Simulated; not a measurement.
Consider a (001) superlattice of 2 unit cells of BaZrO3 and 2 of SrHfO3 (both in the cubic perovskite type), in-plane lattice that of BaZrO3; the cell holds Ba2O12Zr2Sr2Hf2 (SrHfO3 held in this type, which need not be the stable form; untilted, as the cell's symmetry holds it, where a distortion can lie lower).

Computed with PBE (plane waves to 420 eV, PAW). Spin–orbit coupling is left out; PBE gaps are too small against experiment. Its k-point mesh 6×6×2, Fermi–Dirac width 0.01 eV.

Problem. Predict its period and gap.

Solution. The period is 16.69 Å and the in-plane lattice vector comes out as 4.227 Å. The strain of bulk SrHfO3 held on this lattice, in plane and along the normal is +1.85 %, then -0.77 % and the PBE gap of the superlattice over the mesh and listed points off it is 3.20 eV.
